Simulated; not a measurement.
Output of an unnamed-code run (abridged):

```
WARN basis.ecutwfc = 420 eV, the default
WARN dft: RAYON_NUM_THREADS=1 ignored (pool sized by the plan → 1); use --threads N
Pseudopotentials: kind: paw
Pseudopotential: Tl, paw, valence charge 13
Crystal: 4 atoms, lattice volume = 239.337 Å³
Basis set: ecut = 420 eV, 4689 PW (Γ), exchange–correlation on 48×48×320 points (8 copies of the dense FFT grid, shifted against one another)
Bands: 32, of which v1, the nominal top of the filled ones, is band 26 counted from 1 (25 counted from 0)
Symmetry: 1 space group operations
Space group: P1 (ITA 1), of the structure as read, at distance tolerance 6.2e-5 Å
k-points: 25 of 49 (time reversal used)
Initial density: superposition of atomic densities (neutral atoms: chi_scale 0, normalization atom)
Initial wavefunctions: pseudopotential atomic-orbital guess
Eigensolver: davidson
Functional: x = pbe(κ = 0.804, μ = 0.2195149727645171), c = pbe(β = 0.06672455060314922)
iter 1 solved again at ethr=2.74e-3 eV; its pass at ethr=3.10e-3 eV (dr2=1.43e0 eV) is discarded
SCF iter   1: F=—  HF=-45785.103885 eV  |F-HF|=—  |Δ(HF+E_count)|=         —  Δρ=8.85e-3  dr2=1.45e0  ethr=2.74e-3  ⟨swp⟩=1.0  Hψ=4363  notcnv=0
all-band conjugate gradients solve this SCF's bands
preconditioner: auto → LDOS
SCF iter   2: F=—  HF=-45784.922913 eV  |F-HF|=—  |Δ(HF+E_count)|=   1.81e-1  S|Δr|=    0.00e0  Δρ=7.49e-3  dr2=1.84e-1  ethr=2.74e-3  ⟨swp⟩=2.5  Hψ=1811  notcnv=0  defer=9
SCF iter   3: F=—  HF=-45784.895671 eV  |F-HF|=—  |Δ(HF+E_count)|=   2.72e-2  S|Δr|=    0.00e0  Δρ=2.94e-3  dr2=4.68e-2  ethr=3.54e-4  ⟨swp⟩=2.0  Hψ=1700  notcnv=0  defer=19
SCF iter   4: F=—  HF=-45784.885208 eV  |F-HF|=—  |Δ(HF+E_count)|=   1.05e-2  S|Δr|=    0.00e0  Δρ=8.80e-4  dr2=5.32e-3  ethr=9.01e-5  ⟨swp⟩=2.4  Hψ=1478  notcnv=0  defer=19
SCF iter   5: F=—  HF=-45784.884239 eV  |F-HF|=—  |Δ(HF+E_count)|=   9.69e-4  S|Δr|=    0.00e0  Δρ=2.33e-4  dr2=4.73e-4  ethr=1.02e-5  ⟨swp⟩=2.4  Hψ=1469  notcnv=0  defer=19
SCF iter   6: F=—  HF=-45784.884183 eV  |F-HF|=—  |Δ(HF+E_count)|=   5.59e-5  S|Δr|=    0.00e0  Δρ=4.47e-5  dr2=2.43e-5  ethr=9.09e-7  ⟨swp⟩=2.5  Hψ=1431  notcnv=0  defer=19
SCF iter   7: F=—  HF=-45784.884213 eV  |F-HF|=—  |Δ(HF+E_count)|=   3.01e-5  S|Δr|=    0.00e0  Δρ=1.34e-5  dr2=6.71e-7  ethr=4.67e-8  ⟨swp⟩=2.9  Hψ=1385  notcnv=0  defer=12
SCF iter   8: F=—  HF=-45784.884213 eV  |F-HF|=—  |Δ(HF+E_count)|=   4.88e-8  S|Δr|=    0.00e0  Δρ=4.38e-6  dr2=1.12e-7  ethr=1.92e-10  ⟨swp⟩=10.0  Hψ=4273  notcnv=0
SCF iter   9: F=-45784.884213 eV  HF=-45784.884213 eV  |F-HF|=7.47e-9  |Δ(HF+E_count)|=   1.91e-8  S|Δr|=    0.00e0  Δρ=1.23e-6  dr2=1.22e-8  ethr=1.92e-10  ⟨swp⟩=4.8  Hψ=3077  notcnv=0
SCF 1 converged in 9 iterations: F = -45784.884213 eV  dr2 = 1.22e-8
SCF converged after 9 iterations
Stability not checked (fill_not_monotonic)
Free energy (F): -45784.884213 eV
Harris-Foulkes:  -45784.884213 eV  (|F-HF|=7.47e-9)
Internal energy: -45784.894318 eV  (E = F + TS)
E sigma→0 (E₀):  -45784.887581 eV
Entropy (-TS):   0.010105 eV (2.526 meV/atom)
Fermi energy:    3.207678 eV
--- Per-component energies (eV) ---
  E_band       = -334.788678
  E_kinetic    = 1064.160083
  E_local      = -25710.458799  (includes V_loc(G=0)·N_el)
  E_nonlocal   = 1259.667505
  E_hartree    = 12251.245741
  E_xc         = -743.239204
  E_vxc        = -492.194855  (∫ρ·V_xc dr)
  E_paw        = -40740.173752  (= ΣΔE_a)
  E_vpaw       = -958.463583  (= ΣTr[D̂ρ^β])
  E_aug_tail   = -0.000172  (compensation charges beyond the density's cutoff)
  E_ewald      = 6833.904280
  E_smearing   = 0.010105  (= −TS)
  E_closure    = 0.000000  (closes the sum)
  Σ components = -45784.884213   (vs F -45784.884213, Δ=0.00e0)
--- Forces (eV/Å), atoms counted from 1 ---
  atom   1  Tl     0.00513553     0.00010977    -0.04382596
  atom   2  Tl    -0.00520192    -0.00199357     0.16334363
  atom   3  Tl     0.00238030     0.00162604    -0.00351432
  atom   4  Tl    -0.00231440     0.00025903    -0.11601138
  max |Σ_I F_I| component: 8.03e-6 eV/Å
--- Stress (GPa, compression-positive) ---
        0.304678       0.006885       0.010417
        0.006885       0.231510      -0.002181
        0.010417      -0.002181      -0.376202
  P = ⅓ Tr σ = 0.0533 GPa (0.533 kbar)
  The stress holds the Pulay correction. Without it, at fixed plane waves, as pw.x and ABINIT print it: P = 0.0457 GPa
--- Band table (eV; the first three rows and the last of 25) ---
  k-point 0: bands = ["-8.4679", "-8.4317", "-8.3178", "-8.3175", "-8.2757", "-8.2747", "-8.2548", "-8.1776", "-8.1749", "-8.1729", "-8.1656", "-8.1632", "-8.0562", "-8.0474", "-8.0446", "-8.0433", "-7.8884", "-7.8770", "-7.7663", "-7.7555", [...]
  k-point 1: bands = ["-8.4289", "-8.3936", "-8.3288", "-8.2902", "-8.2484", "-8.2471", "-8.2132", "-8.2067", "-8.1748", "-8.1622", "-8.1407", "-8.1354", "-8.0902", "-8.0362", "-8.0307", "-7.9985", "-7.9202", "-7.8856", "-7.8275", "-7.7517", [...]
  k-point 2: bands = ["-8.4716", "-8.4352", "-8.3364", "-8.3207", "-8.2795", "-8.2418", "-8.2263", "-8.1947", "-8.1649", "-8.1547", "-8.0804", "-8.0761", "-8.0326", "-7.9995", "-7.9566", "-7.8754", "-7.8658", "-7.8577", "-7.8221", "-7.7447", [...]
  k-point 24: bands = ["-8.4353", "-8.4016", "-8.3660", "-8.3404", "-8.3003", "-8.2738", "-8.2315", "-8.2152", "-8.1873", "-8.1360", "-8.0807", "-8.0476", "-8.0010", "-7.9702", "-7.9371", "-7.8905", "-7.8493", "-7.7884", "-7.7569", "-7.7143", [...]
```

The structure:

```
CELL_PARAMETERS angstrom
      3.50864     0.00000     0.00000
     -1.75432     3.03857     0.00000
      0.00000     0.00000    22.44920
ATOMIC_POSITIONS crystal
  Tl 0.99018 0.00322 0.68762
  Tl 0.00881 0.00605 0.43778
  Tl 0.33682 0.66455 0.31168
  Tl 0.66419 0.32617 0.56292
```

What input produced this log?

Other spellings and defaults could give the same log, and not every line can be read from it. The input that was run (DFT, PBE, plane waves, PAW files):

Unnamed-code input:
```yaml
# Tl
crystal:
  lattice:
    - [3.50864000, 0.00000000, 0.00000000]
    - [-1.75432000, 3.03857100, 0.00000000]
    - [0.00000000, 0.00000000, 22.44920000]
  atoms:
    - { symbol: Tl, position: [-0.00982000, 0.00322300, 0.68762000] }
    - { symbol: Tl, position: [0.00880900, 0.00605300, 0.43777900] }
    - { symbol: Tl, position: [0.33681700, 0.66455300, 0.31167900] }
    - { symbol: Tl, position: [0.66419400, 0.32617100, 0.56292200] }
kpoints:
  mp_grid: { grid: [7, 7, 1] }
hamiltonian:
  xc: pbe
  pseudopotentials: { paw: { folder: ./paw }, kind: paw }
scf:
  occupations: { method: cold, width: 0.2 eV }
output:
  forces: true
  eigenvalues: true
  stress: true
```

The starting cell comes from a database of computed structures (which also holds hypothetical and non-ambient phases and stackings), without a prior relaxation at this level. The slab is cut from that crystal, and its faces are unrelaxed. Its atoms were displaced at random. Spin-orbit coupling is off.

The unnamed code is an electronic-structure program.
